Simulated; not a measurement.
## Smallest direct gap on the k points sampled of MoS2 (R3m, No. 160, 3 atoms in the cell; start mp-1434; a measured phase of this formula has another space group) at several levels of theory

No measured value is used here.

```json
[
 {"level (code)": "LDA", "value (eV)": "1.83", "cell (Å³/atom)": "16.91"},
 {"level (code)": "PBEsol", "value (eV)": "1.80", "cell (Å³/atom)": "17.93"},
 {"level (code)": "r²SCAN", "value (eV)": "1.76", "cell (Å³/atom)": "19.04"},
 {"level (code)": "r²SCAN+rVV10", "value (eV)": "1.79", "cell (Å³/atom)": "18.03"},
 {"level (code)": "dielectric-dependent PBEsol hybrid", "value (eV)": "2.42", "cell (Å³/atom)": "17.93"},
 {"level (code)": "HSE06", "value (eV)": "2.54", "cell (Å³/atom)": "17.93"},
 {"level (code)": "PBE0", "value (eV)": "3.20", "cell (Å³/atom)": "17.93"},
 {"level (code)": "r²SCAN0", "value (eV)": "3.28", "cell (Å³/atom)": "17.93"}
]
```

At these levels the smallest gap is indirect and lower: LDA 0.71, PBEsol 0.99, r²SCAN 1.15, r²SCAN+rVV10 1.02, dielectric-dependent PBEsol hybrid 1.41, HSE06 1.62, PBE0 2.30, r²SCAN0 2.38 eV. Computed values are for a static lattice. Levels without +SOC have no spin–orbit coupling; where heavier elements are present it shifts gaps, mostly down, and can invert bands. The crystal itself was run without spin with LDA, PBEsol, r²SCAN, r²SCAN+rVV10, dielectric-dependent PBEsol hybrid, HSE06, PBE0, r²SCAN0; a magnetic state was not tried in these runs. The dielectric-dependent PBEsol hybrid took an exact-exchange fraction of 0.084 (1/ε∞ as computed). Values are at the level's own relaxed cell; dielectric-dependent PBEsol hybrid at the PBEsol cell; HSE06 at the PBEsol cell; PBE0 at the PBEsol cell; r²SCAN0 at the PBEsol cell. LDA, PBEsol, r²SCAN and r²SCAN+rVV10 were run on a 12×12×12 k mesh, which holds the in-plane K point where their smallest direct gap lies. The four hybrids were run on a 10×10×10 mesh, which misses K, so their direct gaps in the table are upper bounds, and the step from the other levels up to the hybrids is overstated. Cutoffs differ between the levels too. The program's density-functional and Hartree–Fock values are scalar-relativistic unless marked +SOC, with PAW data made under PBE.

A start named mp-… is a Materials Project structure, which need not be a measured phase.

The program is a code for electronic structure.
